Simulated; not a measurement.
Consider a (10-10) superlattice of 4 layers of InP and 4 of ZnSe (both in the wurtzite type), in-plane lattice that of InP; the cell holds In8P8Zn8Se8 (InP and ZnSe held in this type, which need not be the stable form). Offsets are the edge of ZnSe less that of InP.

Values marked by level come from PBE (plane waves to 420 eV, PAW); HSE06 (plane waves to 420 eV, PAW). Geometries and values that name no level are of the first. Spin–orbit coupling is left out; PBE gaps are too small against experiment. Its k-point mesh 6×4×1, Fermi–Dirac width 0.01 eV. HSE06 ran on meshes of its own (5×3×3); its edges and gaps are taken over the mesh and over extra points off it, mostly where PBE has its edges.

Question: Predict its period, gap and band alignment.

Answer: period: 28.22 Å
in-plane lattice vector: 4.208 Å
strain of bulk ZnSe held on this lattice, in plane and along the normal: +3.95 and +3.84 %, then -2.76 %
PBE gap of the superlattice over the mesh and listed points off it: 0.54 eV
valence offset, ZnSe less InP (PBE): -0.33 eV
valence offset, ZnSe less InP (HSE06 edges on the PBE line-up): -0.53 eV
